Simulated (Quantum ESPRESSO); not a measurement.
# Several settings converged on TlCl (Pm-3m, 2 atoms in the cell)

```xyz
2
Lattice="3.8285 0.0000 0.0000 0.0000 3.8285 0.0000 0.0000 0.0000 3.8285" Properties=species:S:1:pos:R:3 pbc="T T T"
Tl     0.0000     0.0000     0.0000
Cl     1.9142     1.9142     1.9142
```

Base method: LDA (PZ), GBRV 1.5 ultrasoft (LDA) pseudopotentials (plane waves; Quantum ESPRESSO 7.5).

Base settings: ecutwfc = 40 Ry; ecutrho = 200 Ry; occupations = smearing; smearing = fd; degauss = 0.0036749 Ry; potentials = {Tl: tl_lda_v1.2.uspp.F.UPF, Cl: cl_lda_v1.4.uspp.F.UPF}; K_POINTS = automatic 7 7 7 0 0 0; conv_thr = 1e-11 Ry; mixing_beta = 0.4.

Core times come from one kind of shared machine, to one figure; runs under 30 s give none.

**Zone-centre phonons against the SCF threshold**

In this ladder: occupations = fixed; smearing = default; degauss = default; nbnd = 16; ph.x.tr2_ph = 1e-14; ph.x.fildyn = dyn.G; ph.x.epsil = true; dynmat.x.fildyn = dyn.G; dynmat.x.asr = crystal.

The mesh stays at the base's, so the ladder's end is converged at best in this setting alone.

Frequencies are those of the unrelaxed cell, without the LO-TO term of polar crystals. Where the highest one is 0.0, it belongs to the acoustic modes, which the sum rule sets to zero: the transverse optical modes are imaginary there, so these rows don't show how far the optical frequency is converged. The 20.6 cm⁻¹ at 7.3e-07 Ry is an artefact of the loose threshold, since the modes are imaginary at all tighter ones.

Only quantities that move along the ladder and can be compared are tabulated.

```tsv
conv_thr	highest zone-centre frequency (cm⁻¹)	largest Born charge (mean of the diagonal) (e)	mean ε∞	core time / last (rough)
7.3e-05 Ry	0.0	2.013	5.571	1
7.3e-07 Ry	20.6	2.027	5.601	1
7.3e-09 Ry	0.0	2.026	5.599	1
7.3e-11 Ry	0.0	2.026	5.599	1
7.3e-13 Ry	0.0	2.026	5.599	1
```

Coarsest conv_thr that holds the largest Born charge (mean of the diagonal) within 0.005 e of the last step, with all finer ones: 7.3e-07 Ry; the step before is off by 0.014 e.

Coarsest conv_thr that holds the mean ε∞ within 0.02 of the last step, with all finer ones: 7.3e-07 Ry; the step before is off by 0.027.

**The dielectric constant against shifted meshes**

In this ladder: occupations = fixed; smearing = default; degauss = default; nbnd = 16; ph.x.tr2_ph = 1e-14; ph.x.trans = false; ph.x.epsil = true; ph.x.zeu = true.

Only quantities that move along the ladder and can be compared are tabulated.

```csv
K_POINTS,largest Born charge (mean of the diagonal) (e),mean ε∞,core time / last (rough)
automatic 3 3 3 1 1 1,1.959,5.234,0.08
automatic 5 5 5 1 1 1,2.012,5.578,0.1
automatic 7 7 7 1 1 1,2.021,5.637,0.2
automatic 16 16 16 1 1 1,2.023,5.634,1
```

Coarsest K_POINTS that holds the largest Born charge (mean of the diagonal) within 0.05 e of the last step, with all finer ones: automatic 5 5 5 1 1 1, at about 0.1 of the last step's time; the step before is off by 0.065 e.

Coarsest K_POINTS that holds the mean ε∞ within 0.02 of the last step, with all finer ones: automatic 7 7 7 1 1 1, at about 0.2 of the last step's time; the step before is off by 0.056.

On the base run: the starting cell has typed, rounded lattice constants, without a prior relaxation at this level. Its lattice was rescaled by up to half a per cent. In the base run, with a pressure of about -4 GPa the cell is away from its equilibrium volume at this level.
